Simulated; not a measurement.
Input:

```xyz
2
Lattice="4.4174 0.0000 0.0000 0.0000 4.4174 0.0000 2.2087 -2.2087 2.9783" Properties=species:S:1:pos:R:3 pbc="T T T"
As     2.2087     0.0000     1.4892
In     0.0000     0.0000     0.0000
```

No spin polarisation.

Calculations: r2SCAN, no spin-orbit coupling. Γ-centred 9×9×9 mesh, Fermi–Dirac width 0.05 eV.

Question: What space group does the calculation give?

Answer: I-4m2 (No. 119).

Question: Predict the pressure (mean of the normal stresses, compression positive).

Answer: -1.09 GPa.

The cells carry an imposed strain or load. No phonon test of stability was made. The cell was made from InAs in the zinc blende structure (space group F-43m, No. 216) by this change: biaxial strain +2.26 %, plane normal [001], relaxed out of plane.
